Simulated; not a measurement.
Response to strain in Cu3N

Start from Cu3N (space group Pm-3m, No. 221; a = 3.721 Å).

Strains are applied to the cell and any free atomic positions relax.

All numbers come from LDA, no spin-orbit coupling.

Candidates:
(a) isotropic strain −3.00 %
(b) isotropic strain −1.20 %
(c) isotropic strain −2.40 %
(d) isotropic strain −1.80 %
(e) isotropic strain −0.60 %

Notes on the quantities. energy relative to the base: free energy F.

### Question
Order them by energy relative to the base, highest first.

### Answer
(a) isotropic strain −3.00 % (+54 meV/atom), (c) isotropic strain −2.40 % (+34 meV/atom), (d) isotropic strain −1.80 % (+19 meV/atom), (b) isotropic strain −1.20 % (+8.1 meV/atom), (e) isotropic strain −0.60 % (+2.0 meV/atom)

Whether these cells are dynamically stable was not tested. All final runs are without spin polarisation.
